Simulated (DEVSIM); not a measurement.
Structure: Au/ZrO2/p-In0.53Ga0.47As capacitor, at 300 K.

Layer 1 from the left is ZrO2, thickness (nm) 13.0. Layer 2 from the left is In0.53Ga0.47As, thickness (nm) 4500, Na (cm⁻³) 1.6e16.

Metal gate on the left, work function 5.1 eV. Fixed charge at the semiconductor interface 0 cm⁻² (in units of +e); no interface traps.

The device is made up for the run: typed textbook-type constants, with dimensions and the other settings drawn at random. Values at 300 K.

ZrO2: gap (eV) 5.7, affinity (eV) 2.6, permittivity 25. In0.53Ga0.47As: gap (eV) 0.74, affinity (eV) 4.51, permittivity 13.9, Nc (cm⁻³) 2.1e17, Nv (cm⁻³) 7.7e18.

Simulated with DEVSIM: 1D Poisson equation in equilibrium, Boltzmann statistics, complete ionisation; no quantum confinement or tunnelling. Metal contacts follow the ideal Schottky-Mott rule: no Fermi-level pinning, no interface dipoles.

### Question
What does the simulation give for the threshold voltage (band bending 2φF), the minimum of the low-frequency capacitance, the flat-band voltage?

### Answer
threshold voltage (band bending 2φF) 0.56 V; minimum of the low-frequency capacitance 0.0627 μF/cm²; flat-band voltage 0.01 V.
